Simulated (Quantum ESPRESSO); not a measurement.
## Quantum ESPRESSO run on Cd (P6_3/mmc, 4 atoms in the cell): self-consistent single point

Computed with PBE, GBRV 1.5 ultrasoft (PBE) pseudopotentials (plane waves; Quantum ESPRESSO 7.5).

The input file:

```fortran
&control
  calculation = 'scf',
  prefix = 'pwscf',
  outdir = './out',
  pseudo_dir = './',
  verbosity = 'high',
  tprnfor = .true.,
  tstress = .true.,
/
&system
  ibrav = 4,
  celldm(1) = 6.02577652,
  celldm(3) = 3.2175066243,
  nat = 4,
  ntyp = 1,
  ecutwfc = 40,
  ecutrho = 200,
  occupations = 'smearing',
  smearing = 'gaussian',
  degauss = 0.0073499,
/
&electrons
  conv_thr = 1e-10,
  mixing_beta = 0.7,
/
ATOMIC_SPECIES
Cd   112.4140  cd_pbe_v1.uspp.F.UPF
ATOMIC_POSITIONS crystal
Cd    0.00000000    0.00000000    0.00000000
Cd    0.00000000    0.00000000    0.50000000
Cd    0.33333333    0.66666667    0.25000000
Cd    0.66666667    0.33333333    0.75000000
K_POINTS automatic
8 8 3  0 0 0
```

Output (repeated stretches shortened):

```
     G-vector sticks info
     --------------------
     sticks:   dense  smooth     PW     G-vecs:    dense   smooth      PW
     Sum         499     397    121                29205    20815    3547

     bravais-lattice index     =            4
     lattice parameter (alat)  =       6.0258  a.u.
     unit-cell volume          =     609.6620 (a.u.)^3
     number of atoms/cell      =            4
     number of atomic types    =            1
     number of electrons       =        48.00
     number of Kohn-Sham states=           29
     kinetic-energy cutoff     =      40.0000  Ry
     charge density cutoff     =     200.0000  Ry
     scf convergence threshold =      1.0E-10
     mixing beta               =       0.7000
     number of iterations used =            8  plain     mixing
     Exchange-correlation= SLA  PW   PBE  PBE
                           (   1   4   3   4   0   0   0)

     crystal axes: (cart. coord. in units of alat)
               a(1) = (   1.000000   0.000000   0.000000 )
               a(2) = (  -0.500000   0.866025   0.000000 )
               a(3) = (   0.000000   0.000000   3.217507 )

     reciprocal axes: (cart. coord. in units 2 pi/alat)
               b(1) = (  1.000000  0.577350 -0.000000 )
               b(2) = (  0.000000  1.154701  0.000000 )
               b(3) = (  0.000000 -0.000000  0.310800 )

     ./cd_pbe_v1.uspp.F.UPF
     Pseudo is Ultrasoft + core correction, Zval = 12.0
     Using radial grid of  889 points,  6 beta functions with:
     Q(r) pseudized with  6 coefficients,  rinner =    1.000   1.000   1.000
                                                       1.000   1.000

     atomic species   valence    mass     pseudopotential
     Cd               12.00   112.41400     Cd( 1.00)

     24 Sym. Ops., with inversion, found (12 have fractional translation)

     point group D_6h(6/mmm)
     there are 12 classes
   Cartesian axes

     site n.     atom                  positions (alat units)
         1        Cd     tau(   1) = (   0.0000000   0.0000000   0.0000000  )
         2        Cd     tau(   2) = (   0.0000000   0.0000000   1.6087533  )
         3        Cd     tau(   3) = (  -0.0000000   0.5773503   0.8043767  )
         4        Cd     tau(   4) = (   0.5000000   0.2886751   2.4131300  )

   Crystallographic axes

     site n.     atom                  positions (cryst. coord.)
         1        Cd     tau(   1) = (  0.0000000  0.0000000  0.0000000  )
         2        Cd     tau(   2) = (  0.0000000  0.0000000  0.5000000  )
         3        Cd     tau(   3) = (  0.3333333  0.6666667  0.2500000  )
         4        Cd     tau(   4) = (  0.6666667  0.3333333  0.7500000  )

     number of k points=    20  Gaussian smearing, width (Ry)=  0.0073
                       cart. coord. in units 2pi/alat
        k(    1) = (   0.0000000   0.0000000   0.0000000), wk =   0.0104167
        k(    2) = (   0.0000000   0.0000000   0.1035999), wk =   0.0208333
        k(    3) = (   0.0000000   0.1443376   0.0000000), wk =   0.0625000
   [... 17 lines left out ...]

     Dense  grid:    29205 G-vectors     FFT dimensions: (  27,  27,  90)

     Smooth grid:    20815 G-vectors     FFT dimensions: (  25,  25,  80)

     Initial potential from superposition of free atoms

     starting charge      45.9998, renormalised to      48.0000

     negative rho (up, down):  9.371E-02 0.000E+00

     Self-consistent Calculation

     iteration #  1     ecut=    40.00 Ry     beta= 0.70
     Davidson diagonalization with overlap

---- Real-time Memory Report at c_bands before calling an iterative solver
           134 MiB given to the printing process from OS
            47 MiB allocation reported by mallinfo(arena+hblkhd)
------------------
     ethr =  1.00E-02,  avg # of iterations =  2.1

     negative rho (up, down):  8.688E-02 0.000E+00

     total energy              =    -458.64002812 Ry
     estimated scf accuracy    <       0.59967608 Ry

     iteration #  2     ecut=    40.00 Ry     beta= 0.70
     Davidson diagonalization with overlap

---- Real-time Memory Report at c_bands before calling an iterative solver
           168 MiB given to the printing process from OS
            57 MiB allocation reported by mallinfo(arena+hblkhd)
------------------
     ethr =  1.25E-03,  avg # of iterations =  2.1

     negative rho (up, down):  9.056E-02 0.000E+00

     total energy              =    -458.86561532 Ry
     estimated scf accuracy    <       0.18520711 Ry

     iteration #  3     ecut=    40.00 Ry     beta= 0.70
     Davidson diagonalization with overlap

---- Real-time Memory Report at c_bands before calling an iterative solver
           169 MiB given to the printing process from OS
            58 MiB allocation reported by mallinfo(arena+hblkhd)
------------------
     ethr =  3.86E-04,  avg # of iterations =  2.0

     negative rho (up, down):  9.167E-02 0.000E+00

     total energy              =    -458.89626317 Ry
     estimated scf accuracy    <       0.00226215 Ry

   [... 6 blocks of this kind left out ...]

     iteration # 10     ecut=    40.00 Ry     beta= 0.70
     Davidson diagonalization with overlap

---- Real-time Memory Report at c_bands before calling an iterative solver
           173 MiB given to the printing process from OS
            62 MiB allocation reported by mallinfo(arena+hblkhd)
------------------
     ethr =  8.46E-12,  avg # of iterations =  2.0

     negative rho (up, down):  9.195E-02 0.000E+00

     total energy              =    -458.89792706 Ry
     estimated scf accuracy    <          5.1E-10 Ry

     iteration # 11     ecut=    40.00 Ry     beta= 0.70
     Davidson diagonalization with overlap

---- Real-time Memory Report at c_bands before calling an iterative solver
           174 MiB given to the printing process from OS
            62 MiB allocation reported by mallinfo(arena+hblkhd)
------------------
     ethr =  1.06E-12,  avg # of iterations =  3.3

     negative rho (up, down):  9.195E-02 0.000E+00

     End of self-consistent calculation

          k = 0.0000 0.0000 0.0000 (  2559 PWs)   bands (ev):

     1.4641   1.7131   1.7173   1.9030   1.9030   1.9129   1.9129   1.9370
     2.0131   2.0131   2.0212   2.0212   2.2449   2.2449   2.3840   2.3981
     2.3981   2.4859   2.4859   2.6686   2.6686   4.1067   4.1092   8.8017
     9.7643  17.3229  17.3244  22.8166  22.8166

     occupation numbers
     1.0000   1.0000   1.0000   1.0000   1.0000   1.0000   1.0000   1.0000
     1.0000   1.0000   1.0000   1.0000   1.0000   1.0000   1.0000   1.0000
     1.0000   1.0000   1.0000   1.0000   1.0000   1.0000   1.0000   1.0000
     1.0000   0.0000   0.0000   0.0000   0.0000

          k = 0.0000 0.0000 0.1036 (  2571 PWs)   bands (ev):

     1.4974   1.5891   1.8397   1.9199   1.9277   1.9277   1.9319   1.9319
     1.9820   1.9820   1.9880   1.9880   2.2822   2.2822   2.3497   2.3497
     2.5511   2.5511   2.5628   2.6346   2.6346   3.1364   5.4585   7.1589
    11.7303  14.3935  20.4355  22.9630  22.9631

     occupation numbers
     1.0000   1.0000   1.0000   1.0000   1.0000   1.0000   1.0000   1.0000
     1.0000   1.0000   1.0000   1.0000   1.0000   1.0000   1.0000   1.0000
     1.0000   1.0000   1.0000   1.0000   1.0000   1.0000   1.0000   1.0000
     0.0000   0.0000   0.0000   0.0000   0.0000

   [... 18 blocks of this kind left out ...]

     the Fermi energy is    10.9822 ev

!    total energy              =    -458.89792706 Ry
     estimated scf accuracy    <          4.5E-11 Ry
     smearing contrib. (-TS)   =      -0.00066308 Ry
     internal energy E=F+TS    =    -458.89726398 Ry

     The total energy is F=E-TS. E is the sum of the following terms:
     one-electron contribution =     -76.15982595 Ry
     hartree contribution      =      86.14585226 Ry
     xc contribution           =    -157.45189232 Ry
     ewald contribution        =    -311.43139797 Ry

     convergence has been achieved in  11 iterations

     negative rho (up, down):  9.195E-02 0.000E+00

     Forces acting on atoms (cartesian axes, Ry/au):

     atom    1 type  1   force =     0.00000000    0.00000000    0.00000000
   [... zero for the other atoms too ...]

     Total force =     0.000000     Total SCF correction =     0.000000

     negative rho (up, down):  9.195E-02 0.000E+00
          total   stress  (Ry/bohr**3)                   (kbar)     P=       -3.51
  -0.00002353   0.00000000  -0.00000000           -3.46        0.00       -0.00
   0.00000000  -0.00002353   0.00000000            0.00       -3.46        0.00
  -0.00000000   0.00000000  -0.00002460           -0.00        0.00       -3.62

   JOB DONE.
```

The run converged in 11 iterations.

The starting cell was generated: these elements placed on a structure prototype, without a prior relaxation; it need not be a known phase or ordering of this composition. Its lattice was rescaled by a random factor within 2.5 % of one.

Cost on one core of a shared machine: roughly 40 s.
